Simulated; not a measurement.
Lu: pressure series

Consider Lu in the hcp (Mg type) structure (space group P6_3/mmc, No. 194).

```cif
data_Lu2
_chemical_formula_sum 'Lu2'
_space_group_name_H-M_alt 'P 1'
_space_group_IT_number 1
_cell_length_a 3.50708
_cell_length_b 3.50708
_cell_length_c 5.46208
_cell_angle_alpha 90.000
_cell_angle_beta 90.000
_cell_angle_gamma 120.000
loop_
_space_group_symop_operation_xyz
  'x, y, z'
loop_
_atom_site_label
_atom_site_type_symbol
_atom_site_fract_x
_atom_site_fract_y
_atom_site_fract_z
_atom_site_occupancy
Lu1 Lu 0.66667 0.33333 0.75000 1
Lu2 Lu 0.33333 0.66667 0.25000 1
```

Cell and atoms are relaxed at each pressure.

Computed with PBE (PAW, no SOC).

| change | c/a ratio | shortest interatomic distance |
|---|---|---|
| base | 1.557 | 3.400 Å |
| pressure −2 GPa | 1.560 | 3.454 Å |
| pressure −1 GPa | 1.558 | 3.426 Å |
| pressure 0.9 GPa | 1.557 | 3.378 Å |
| pressure 2.1 GPa | 1.556 | 3.352 Å |
| pressure 4.5 GPa | 1.555 | 3.305 Å |
| pressure 9 GPa | 1.554 | 3.233 Å |
| pressure 15 GPa | 1.561 | 3.159 Å |
| pressure 22.5 GPa | 1.578 | 3.088 Å |
| pressure 30 GPa | 1.590 | 3.031 Å |

Load acts through the strain it causes; cell and atoms are relaxed under it. No phonon test of stability was made. No other phases were tried under pressure.
